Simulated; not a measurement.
## RuP2 (Pnnm, No. 58; start mp-1413): smallest direct gap on the k points sampled by level of theory

No measured value is used here.

| level (code) | value (eV) |
|---|---|
| LDA | 1.03 |
| PBEsol | 1.04 |
| PBEsol+SOC | 1.04 |

Computed values are for a static lattice. Levels without +SOC have no spin–orbit coupling; where heavier elements are present it shifts gaps, mostly down, and can invert bands. Values are at the PBEsol cell, on an 8×6×12 k-mesh. The program's density-functional and Hartree–Fock values are scalar-relativistic unless marked +SOC, with PAW data made under PBE.

A start named mp-… is a Materials Project structure, which can be a computed phase never made.

The program is an electronic-structure code.
